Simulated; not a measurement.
## ZrSe2, response to strain

The reference is ZrSe₂ in the CdI2 type structure (space group P-3m1, No. 164; layered, stacked along the Cartesian z axis).

```
ZrSe2
1.0
    3.73512     0.00000     0.00000
   -1.86756     3.23471     0.00000
    0.00000     0.00000     6.03104
Zr Se
1 2
Direct
  0.00000   0.00000   0.00000
  0.33333   0.66667   0.26509
  0.66667   0.33333   0.73491
```

Cartesian axes are those of the cell as printed.

Strains are applied to the cell and any free atomic positions relax; under biaxial strain the out-of-plane vector relaxes too.

Method: PBE-D3(BJ), no spin-orbit coupling, earlier PAW set.

Notes on the quantities. pressure: mean of the normal stresses, compression positive; energy relative to the base: free energy F.

```tsv
variant	pressure	volume per atom	band gap	energy relative to the base
base	0.0 GPa	24.29 Å³	zero	0 meV/atom
biaxial strain +2.27 %, plane normal [001], relaxed out of plane	-1.8 GPa	25.18 Å³	0.12 eV	–
isotropic strain −3.65 %	5.6 GPa	21.73 Å³	zero	+41 meV/atom
isotropic strain +1.22 %	-1.3 GPa	25.19 Å³	0.18 eV	+3.8 meV/atom
uniaxial strain ε_xx = −0.69 %	0.3 GPa	24.12 Å³	zero	+0.4 meV/atom
uniaxial strain ε_yy = −0.65 %	0.3 GPa	24.13 Å³	zero	+0.4 meV/atom
```

Whether these cells are dynamically stable was not tested. All final runs are without spin polarisation. Gaps under 0.05 eV, about the width of the smearing, are given as zero. A zero or small gap of ZrSe2 can be the functional's error rather than a property of the material.
